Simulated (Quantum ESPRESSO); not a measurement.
A self-consistent single point of Li3Mg (P6_3/mmc, 8 atoms in the cell) with Quantum ESPRESSO

Level of theory: LDA (PW92), PseudoDojo standard norm-conserving (LDA) pseudopotentials (plane waves; Quantum ESPRESSO).

Input:

```fortran
&CONTROL
  calculation = 'scf',
  prefix = 'Li3Mg',
  outdir = './work',
  pseudo_dir = './',
  tprnfor = .true.,
  tstress = .true.,
/
&SYSTEM
  ibrav = 0,
  nat = 8,
  ntyp = 2,
  ecutwfc = 85,
  occupations = 'smearing',
  smearing = 'fd',
  degauss = 0.0036749,
/
&ELECTRONS
  conv_thr = 1.0d-10,
/
ATOMIC_SPECIES
Li     6.9400  Li.upf
Mg    24.3050  Mg.upf
ATOMIC_POSITIONS {bohr}
Li    2.87934562    1.66239097    2.36760952
Li    2.87577745    8.30577459    7.10282855
Li    0.00000000    3.32478194    7.10282855
Li    5.75512307    6.64338362    2.36760952
Li    8.63090051    1.66239097    2.36760952
Li   -2.87577745    8.30577459    7.10282855
Mg    0.00000000    6.64544370    2.36760952
Mg    5.75512307    3.32272185    7.10282855
K_POINTS {automatic}
4 4 5  0 0 0
CELL_PARAMETERS {angstrom}
   6.09095995     0.00000000     0.00000000
  -3.04547997     5.27492605     0.00000000
   0.00000000     0.00000000     5.01154000
```

Output (repeated stretches shortened):

```
     Message from routine setup:
     using ibrav=0 with symmetry is DISCOURAGED, use correct ibrav instead
     G-vector sticks info
     --------------------
     sticks:   dense  smooth     PW     G-vecs:    dense   smooth      PW
     Sum        3103    3103    847               115057   115057   16367

     bravais-lattice index     =            0
     lattice parameter (alat)  =      11.5102  a.u.
     unit-cell volume          =    1086.6006 (a.u.)^3
     number of atoms/cell      =            8
     number of atomic types    =            2
     number of electrons       =        38.00
     number of Kohn-Sham states=           23
     kinetic-energy cutoff     =      85.0000  Ry
     charge density cutoff     =     340.0000  Ry
     scf convergence threshold =      1.0E-10
     mixing beta               =       0.7000
     number of iterations used =            8  plain     mixing
     Exchange-correlation= SLA  PW   NOGX NOGC
                           (   1   4   0   0   0   0   0)

     crystal axes: (cart. coord. in units of alat)
               a(1) = (   1.000000   0.000000   0.000000 )
               a(2) = (  -0.500000   0.866025   0.000000 )
               a(3) = (   0.000000   0.000000   0.822783 )

     reciprocal axes: (cart. coord. in units 2 pi/alat)
               b(1) = (  1.000000  0.577350 -0.000000 )
               b(2) = (  0.000000  1.154701  0.000000 )
               b(3) = (  0.000000 -0.000000  1.215387 )

     ./Li.upf
     Pseudo is Norm-conserving, Zval =  3.0
     Using radial grid of 1944 points,  4 beta functions with:

     ./Mg.upf
     Pseudo is Norm-conserving, Zval = 10.0
     Using radial grid of 1510 points,  4 beta functions with:

     atomic species   valence    mass     pseudopotential
     Li                3.00     6.94000     Li( 1.00)
     Mg               10.00    24.30500     Mg( 1.00)

     24 Sym. Ops., with inversion, found (12 have fractional translation)

   Cartesian axes

     site n.     atom                  positions (alat units)
         1        Li     tau(   1) = (   0.2501550   0.1444271   0.2056958  )
         2        Li     tau(   2) = (   0.2498450   0.7215983   0.6170875  )
         3        Li     tau(   3) = (   0.0000000   0.2888541   0.6170875  )
         4        Li     tau(   4) = (   0.5000000   0.5771713   0.2056958  )
         5        Li     tau(   5) = (   0.7498450   0.1444271   0.2056958  )
         6        Li     tau(   6) = (  -0.2498450   0.7215983   0.6170875  )
         7        Mg     tau(   7) = (   0.0000000   0.5773503   0.2056958  )
         8        Mg     tau(   8) = (   0.5000000   0.2886751   0.6170875  )

     number of k points=    12  Fermi-Dirac smearing, width (Ry)=  0.0037
                       cart. coord. in units 2pi/alat
        k(    1) = (   0.0000000   0.0000000   0.0000000), wk =   0.0250000
        k(    2) = (   0.0000000   0.0000000   0.2430774), wk =   0.0500000
        k(    3) = (   0.0000000   0.0000000   0.4861548), wk =   0.0500000
   [... 9 lines left out ...]

     Dense  grid:   115057 G-vectors     FFT dimensions: (  72,  72,  60)

     Initial potential from superposition of free atoms

     starting charge      37.9706, renormalised to      38.0000

     Self-consistent Calculation

     iteration #  1     ecut=    85.00 Ry     beta= 0.70
     Davidson diagonalization with overlap
     ethr =  1.00E-02,  avg # of iterations =  5.8

     Threshold (ethr) on eigenvalues was too large:
     Diagonalizing with lowered threshold

     Davidson diagonalization with overlap
     ethr =  1.25E-04,  avg # of iterations =  5.3

     total energy              =    -322.52616548 Ry
     estimated scf accuracy    <       0.04790861 Ry

     iteration #  2     ecut=    85.00 Ry     beta= 0.70
     Davidson diagonalization with overlap
     ethr =  1.26E-04,  avg # of iterations =  2.9

     total energy              =    -322.53539670 Ry
     estimated scf accuracy    <       0.01628271 Ry

     iteration #  3     ecut=    85.00 Ry     beta= 0.70
     Davidson diagonalization with overlap
     ethr =  4.28E-05,  avg # of iterations =  2.2

     total energy              =    -322.53882437 Ry
     estimated scf accuracy    <       0.00054276 Ry

   [... 2 blocks of this kind left out ...]

     iteration #  6     ecut=    85.00 Ry     beta= 0.70
     Davidson diagonalization with overlap
     ethr =  1.23E-09,  avg # of iterations =  2.5

     total energy              =    -322.53890358 Ry
     estimated scf accuracy    <       0.00000002 Ry

     iteration #  7     ecut=    85.00 Ry     beta= 0.70
     Davidson diagonalization with overlap
     ethr =  4.47E-11,  avg # of iterations =  2.4

     End of self-consistent calculation

          k = 0.0000 0.0000 0.0000 ( 14391 PWs)   bands (ev):

   -73.1007 -73.1007 -43.2720 -43.2583 -43.2577 -43.2577 -43.2512 -43.2512
   -40.5353 -40.5353 -40.5350 -40.5350 -40.5318 -40.5315  -2.5289   1.3965
     1.5404   1.5404   1.6892   1.8391   2.8201   2.8201   4.0692

          k = 0.0000 0.0000 0.2431 ( 14350 PWs)   bands (ev):

   -73.1007 -73.1007 -43.2707 -43.2596 -43.2571 -43.2571 -43.2518 -43.2518
   -40.5353 -40.5353 -40.5351 -40.5351 -40.5318 -40.5315  -2.3338   0.4379
     1.6930   1.6930   1.9662   2.0234   2.7859   2.7859   5.0823

   [... 10 blocks of this kind left out ...]

     the Fermi energy is     2.0819 ev

!    total energy              =    -322.53890358 Ry
     estimated scf accuracy    <          1.0E-10 Ry
     smearing contrib. (-TS)   =      -0.00187002 Ry
     internal energy E=F+TS    =    -322.53703356 Ry

     The total energy is F=E-TS. E is the sum of the following terms:
     one-electron contribution =    -273.20559735 Ry
     hartree contribution      =     121.58744153 Ry
     xc contribution           =     -49.57587514 Ry
     ewald contribution        =    -121.34300261 Ry

     convergence has been achieved in   7 iterations

     Forces acting on atoms (cartesian axes, Ry/au):

     atom    1 type  1   force =    -0.00001986   -0.00001147   -0.00000000
     atom    2 type  1   force =     0.00001986    0.00001147   -0.00000000
     atom    3 type  1   force =     0.00000000   -0.00002294    0.00000000
     atom    4 type  1   force =     0.00000000    0.00002294    0.00000000
     atom    5 type  1   force =     0.00001986   -0.00001147   -0.00000000
     atom    6 type  1   force =    -0.00001986    0.00001147    0.00000000
     atom    7 type  2   force =    -0.00000000    0.00000000    0.00000000
     atom    8 type  2   force =     0.00000000   -0.00000000    0.00000000

     Total force =     0.000056     Total SCF correction =     0.000009
     SCF correction compared to forces is large: reduce conv_thr to get better values

          total   stress  (Ry/bohr**3)                   (kbar)     P=      -11.55
  -0.00007889   0.00000000   0.00000000          -11.61        0.00        0.00
   0.00000000  -0.00007889   0.00000000            0.00      -11.61        0.00
   0.00000000   0.00000000  -0.00007786            0.00        0.00      -11.45

   JOB DONE.
```

The run converged in 7 iterations.

The starting cell comes from a database of computed structures (which also holds hypothetical and non-ambient phases and stackings), without a prior relaxation at this level.

Cost on one core of a shared machine: roughly 30 s.
